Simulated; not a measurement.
Rock-salt BeS (model structure), treated with PBE-D3(BJ) (PAW).

Settings: plane-wave cutoff 500 eV, 16×16×16 k mesh, Fermi–Dirac smearing 0.05 eV, scalar-relativistic PAW data made under PBE.

Cell (relaxed at this level):

BeS has the cubic space group Fm-3m (No. 225), the rock salt structure, Pearson symbol cF8. Lattice parameters: a = b = c = 4.5649 Å, α = β = γ = 90.00°. Be on 4a sees 6 S at 2.282 Å (octahedral). S on 4b has 6 Be at 2.282 Å (octahedral). (Neighbours: up to the widest gap in distance over summed covalent radii, below 1.35, at either atom; cation-cation and far metal-metal contacts left out.)
(The calculation used a cell of 2 atoms; values per cell refer to that cell.)

Q: What does this level give for the band gap?

A: 
- band gap = 1.01 eV (on the SCF k mesh)

Note: the relaxation could raise the start's symmetry but not lower it, so the cell can be a saddle point.

The computed numbers hold no vibrational or temperature effects.

It cost roughly 13 core-seconds of CPU time.

A model structure was made by putting elements into a prototype or built by hand; it is no filed structure, need not be a known phase, and can be a saddle point held by its symmetry.
